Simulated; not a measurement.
**RuAl: energy against volume**

RuAl (CsCl type, Pm-3m, 13.274 Å³/atom at rest, cube axes along x, y and z) under an equal strain ε along all three axes. r2SCAN in a plane-wave DFT program (PAW, default set), 500 eV, 19×19×19 Γ-centred mesh, Fermi-Dirac smearing 0.10 eV; ions are relaxed within the symmetry of each cell.

Here V stands for volume and E for E less E0.

| volume (Å³/atom) | E less E0 (meV/atom) | pressure (GPa) |
|---|---|---|
| 12.493 | 34.21 | 15.22 |
| 12.685 | 18.73 | 11.01 |
| 12.880 | 8.02 | 7.09 |
| 13.076 | 1.85 | 3.42 |
| 13.274 | 0.00 | 0.00 |
| 13.474 | 2.25 | -3.19 |
| 13.676 | 8.41 | -6.16 |
| 13.880 | 18.28 | -8.92 |
| 14.086 | 31.67 | -11.48 |
| 14.505 | ? | ? |

The 9 complete rows are fitted with the third-order Birch-Murnaghan form, a cubic in V^(-2/3), E against V. With u = V^(-2/3) - 0.178, the rows have u = 0.007733, 0.005854, 0.003994, 0.002170, 0.000374, -0.001395, -0.003139, -0.004856, -0.006548. Least squares gives E = 0.141 - 615.82·u + 644948·u² + 555217·u³. Residuals (row less fit): 0.007, -0.019, 0.015, 0.003, -0.001, -0.004, -0.002, 0.004, 0.000; standard error 0.012 (degrees of freedom: 5). Its minimum lies at u = 0.000477, so V0 = (0.178477)^(-3/2) = 13.26. There d²E/du² = 1291000, so B0 = (4/9) × 13.26^(-7/3) × 1291000 × 0.160218 = 221 GPa (the last factor turns the table's units into GPa).

### Question
What does the fit predict for E at V = 14.505, and how far is the calculated value from it?

### Answer
u = -0.009866, so E = 0.141 - 615.82 × (-0.009866) + 644948 × (-0.009866)² + 555217 × (-0.009866)³ = 68.461 meV/atom. The calculation gives 68.33 meV/atom, 0.131 meV/atom below the prediction (0.2 % of the range of E in the table). The row lies outside the fitted rows, so this is an extrapolation. From the scatter of the fitted rows alone, a prediction at this place has a standard error of 0.047 meV/atom, so the miss is 2.8 times that. Both the scatter and the miss come largely from the rounding of the tabulated volumes, so the miss does not show a failure of the Birch-Murnaghan form.

In a metal these values are sensitive to mesh and smearing; energies are taken to zero smearing, stresses follow the free energy. Other structures, which can take over under pressure, weren't tried. Rows are the converged runs of the series near zero and its far end; series whose fitted rows scatter by over a few per cent of the range, as at a crossing or softening among them, aren't shown in this form.
